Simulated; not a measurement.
YSi in the rock salt structure (space group Fm-3m, No. 225; a hypothetical phase, not in the database extracts checked)

YSi is taken in the cubic space group Fm-3m (No. 225), the rock salt structure, Pearson symbol cF8. Lattice parameters: a = b = c = 5.8150 Å, α = β = γ = 90.00°. Si on 4a is surrounded by 6 Y at 2.908 Å (octahedral). Y on 4b is surrounded by 6 Si at 2.908 Å (octahedral). (Neighbours: up to the widest gap in distance over summed covalent radii, below 1.35, at either atom; cation-cation and far metal-metal contacts left out.)
(The calculation used a cell of 2 atoms; values per cell refer to that cell.)

Calculations: DFT with PBE, PAW potentials and a 420 eV plane-wave cutoff, without spin-orbit coupling. Γ-centred 14×14×14 mesh, Fermi–Dirac width 0.05 eV.

```yaml
volume_per_atom: 24.58 Å³
density: 3.95 g/cm³
band_gap: zero
total_energy: -2242.717 eV/atom (σ→0; compares only within this code and set-up)
```

Whether these cells are dynamically stable was not tested. The final runs are not spin-polarised. An odd electron count without spin: YSi. YSi has a high density of states at the Fermi level and may be magnetic at this level.
